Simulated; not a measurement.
# Effective masses and thermopower of Mg₂Ge under load (space group R-3m)

Given:

```xyz
3
Lattice="-0.0214 3.1665 3.1665 3.1665 -0.0214 3.1665 3.1665 3.1665 -0.0214" Properties=species:S:1:pos:R:3 pbc="T T T"
Mg     4.7320     4.7320     4.7320
Mg     1.5796     1.5796     1.5796
Ge     0.0000     0.0000     0.0000
```

Level of theory: r2SCAN with spin-orbit coupling, rigid bands (plane waves, PAW). Condition of this run: uniaxial stress along [111] of 1 GPa (compression positive) (the target of the relaxation). How the cell was made: cell and atoms relaxed with r2SCAN, then loaded as said.

The band gap is 0.35 eV and the electron conductivity mass (300 K, dilute) is 0.27 mₑ. The hole conductivity mass (300 K, dilute) is 0.42 mₑ and the effective density of states N_c (300 K) is 1.2e19 cm⁻³. The effective density of states N_v (300 K) comes out as 1.1e19 cm⁻³ and the density-of-states mass, electrons is 0.60 mₑ. The density-of-states mass, holes is 0.58 mₑ, the Seebeck coefficient, n-type 1e19 cm⁻³, 300 K comes out as -231 μV/K and the Seebeck coefficient, p-type 1e19 cm⁻³, 300 K is 299 μV/K. The best p-type power factor at 300 K for τ = 10 fs (best axis; densities from 1e16 to 1e21 cm⁻³ tried, whether or not they can be reached) comes out as 14.8 μW/(cm·K²) at 3e20 cm⁻³.

Rigid bands; masses and Seebeck coefficients take one relaxation time τ for all states and one kind of carrier; polarons and phonon drag are left out.
